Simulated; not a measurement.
A structure of MoP (0 0 1) on silicon (1 1 1) (film strained to the substrate, faces as cut) off equilibrium:

```yaml
crystal:
  lattice:
    - [6.69801, -0.00007, 0.13532]
    - [-3.34908, 5.80184, -0.06080]
    - [-0.89969, 1.80243, 24.63053]
  atoms:
    - { symbol: Si, position: [0.07025, 0.89203, 0.07658] }
    - { symbol: Si, position: [0.52266, 0.13405, 0.05060] }
    - { symbol: Si, position: [0.29612, 0.67135, 0.05060] }
    - { symbol: Si, position: [0.88064, 0.50407, 0.04532] }
    - { symbol: Si, position: [0.70198, 0.74866, 0.03837] }
    - { symbol: Si, position: [0.24700, 0.27781, 0.03886] }
    - { symbol: Si, position: [0.00827, 0.23250, 0.18044] }
    - { symbol: Si, position: [0.66117, 0.54341, 0.18127] }
    - { symbol: Si, position: [0.35504, 0.88589, 0.18705] }
    - { symbol: Si, position: [0.01336, 0.89088, 0.16707] }
    - { symbol: Si, position: [0.67207, 0.22976, 0.14317] }
    - { symbol: Si, position: [0.34292, 0.57331, 0.14387] }
    - { symbol: Si, position: [0.00251, 0.51641, 0.31169] }
    - { symbol: Si, position: [0.67977, 0.84587, 0.31190] }
    - { symbol: Si, position: [0.33136, 0.17589, 0.31118] }
    - { symbol: Si, position: [0.00623, 0.19689, 0.27776] }
    - { symbol: Si, position: [0.66628, 0.51625, 0.27836] }
    - { symbol: Si, position: [0.34838, 0.85588, 0.28235] }
    - { symbol: Si, position: [0.99660, 0.80603, 0.44846] }
    - { symbol: Si, position: [0.66044, 0.14062, 0.43502] }
    - { symbol: Si, position: [0.32890, 0.47521, 0.43541] }
    - { symbol: Si, position: [0.99723, 0.49207, 0.40807] }
    - { symbol: Si, position: [0.67573, 0.81701, 0.40807] }
    - { symbol: Si, position: [0.32168, 0.14217, 0.40721] }
    - { symbol: Si, position: [0.96560, 0.11195, 0.56464] }
    - { symbol: Si, position: [0.60794, 0.39896, 0.56722] }
    - { symbol: Si, position: [0.32365, 0.75887, 0.56834] }
    - { symbol: Si, position: [0.96621, 0.75837, 0.55102] }
    - { symbol: Si, position: [0.63464, 0.10431, 0.52985] }
    - { symbol: Si, position: [0.30637, 0.43994, 0.53012] }
    - { symbol: Mo, position: [0.59334, 0.01940, 0.71736] }
    - { symbol: Mo, position: [0.10112, 0.01162, 0.71853] }
    - { symbol: Mo, position: [0.58830, 0.52288, 0.71855] }
    - { symbol: Mo, position: [0.08399, 0.51110, 0.71780] }
    - { symbol: P, position: [0.45359, 0.22144, 0.65465] }
    - { symbol: P, position: [0.93806, 0.18798, 0.65657] }
    - { symbol: P, position: [0.41762, 0.70903, 0.65685] }
    - { symbol: P, position: [0.92057, 0.69597, 0.65732] }
    - { symbol: Mo, position: [0.57861, 0.97701, 0.84432] }
    - { symbol: Mo, position: [0.07946, 0.97757, 0.84419] }
    - { symbol: Mo, position: [0.57957, 0.47779, 0.84526] }
    - { symbol: Mo, position: [0.07807, 0.47425, 0.84423] }
    - { symbol: P, position: [0.42130, 0.16717, 0.78103] }
    - { symbol: P, position: [0.92039, 0.15859, 0.78029] }
    - { symbol: P, position: [0.41396, 0.66505, 0.78137] }
    - { symbol: P, position: [0.91660, 0.66297, 0.78112] }
    - { symbol: Mo, position: [0.55938, 0.93354, 0.97180] }
    - { symbol: Mo, position: [0.05631, 0.94100, 0.97021] }
    - { symbol: Mo, position: [0.58462, 0.42863, 0.97218] }
    - { symbol: Mo, position: [0.07807, 0.43665, 0.97051] }
    - { symbol: P, position: [0.40116, 0.12004, 0.90663] }
    - { symbol: P, position: [0.90250, 0.12144, 0.90793] }
    - { symbol: P, position: [0.40844, 0.62391, 0.90703] }
    - { symbol: P, position: [0.91408, 0.62797, 0.90620] }
```

Method: PBE (plane waves to 420 eV, PAW). Spin–orbit coupling is left out; the runs are not spin-polarised. Its k-point mesh 5×5×1, Fermi–Dirac width 0.05 eV.

Question: What forces act on the atoms (eV/Å, in the order given), and what is the pressure?

Answer: 
```csv
atom,Fx,Fy,Fz
Si1,0.400,0.072,-0.241
Si2,-0.268,-0.667,0.062
Si3,-0.361,0.664,-0.050
Si4,-0.170,0.355,-0.023
Si5,0.264,0.119,-0.012
Si6,0.124,-0.448,-0.046
Si7,-0.090,0.000,-0.077
Si8,0.012,-0.057,-0.006
Si9,0.037,0.114,0.104
Si10,-0.034,0.009,0.012
Si11,-0.015,-0.046,0.165
Si12,0.067,-0.022,0.246
Si13,-0.040,0.026,-0.033
Si14,-0.010,0.006,-0.030
Si15,-0.062,-0.015,-0.003
Si16,0.007,0.000,0.035
Si17,0.002,0.005,-0.004
Si18,-0.037,-0.029,-0.036
Si19,-0.028,-0.119,-0.201
Si20,-0.091,-0.038,0.033
Si21,-0.031,-0.017,-0.053
Si22,-0.039,0.003,-0.025
Si23,0.002,0.000,0.006
Si24,-0.001,0.047,0.003
Si25,-0.277,0.130,0.583
Si26,-0.065,-0.242,0.146
Si27,0.068,-0.090,-0.037
Si28,-0.043,0.035,0.720
Si29,0.145,-0.167,-0.104
Si30,-0.092,-0.065,0.038
Mo31,0.099,0.156,-0.045
Mo32,-0.127,0.049,-0.516
Mo33,0.149,-0.011,-0.141
Mo34,-0.124,0.063,-0.062
P35,0.000,0.038,0.003
P36,-0.057,-0.098,-0.420
P37,-0.036,0.021,-0.191
P38,0.380,0.356,0.071
Mo39,0.067,0.040,0.076
Mo40,-0.004,-0.002,0.013
Mo41,0.042,-0.053,-0.060
Mo42,0.030,0.005,0.068
P43,0.145,0.105,0.082
P44,-0.059,0.023,0.022
P45,0.009,-0.055,-0.029
P46,0.083,-0.129,0.040
Mo47,0.017,0.078,-0.064
Mo48,-0.059,0.015,0.187
Mo49,-0.056,-0.120,-0.120
Mo50,0.058,0.052,0.071
P51,0.072,-0.033,0.037
P52,-0.004,-0.020,-0.075
P53,-0.050,-0.008,-0.085
P54,0.052,-0.038,-0.038
```

Pressure: -2.08 GPa.
